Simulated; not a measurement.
System: Sr2Sb (I4/mmm, No. 139). Method: PBE0 (plane waves, PAW).

Numerical settings: plane-wave cutoff 500 eV, 8×8×8 k mesh, Fermi–Dirac smearing 0.05 eV, scalar-relativistic PAW data made under PBE.

Cell (relaxed with r²SCAN):

```
Sr2Sb
1.0
   -2.52170     2.52170     8.90483
    2.52170    -2.52170     8.90483
    2.52170     2.52170    -8.90483
Sr Sb
4 2
Direct
  0.50000   0.00000   0.50000
  0.00000   0.50000   0.50000
  0.32219   0.32219   0.00000
  0.67781   0.67781   0.00000
  0.13477   0.13477   0.00000
  0.86523   0.86523   0.00000
```

### Question
Give the computed band gap.

### Answer

- band gap: 0.50 eV (on the SCF k mesh)

Note: exact exchange on metals is sensitive to the k mesh and can open a false gap; cell and atoms aren't relaxed at this level (largest force component 0.02 eV/Å, pressure 0.2 GPa).

Spin–orbit coupling is not included; with these elements it can move the gap by several tenths of an eV or more.

Static lattice: no zero-point or thermal effects.
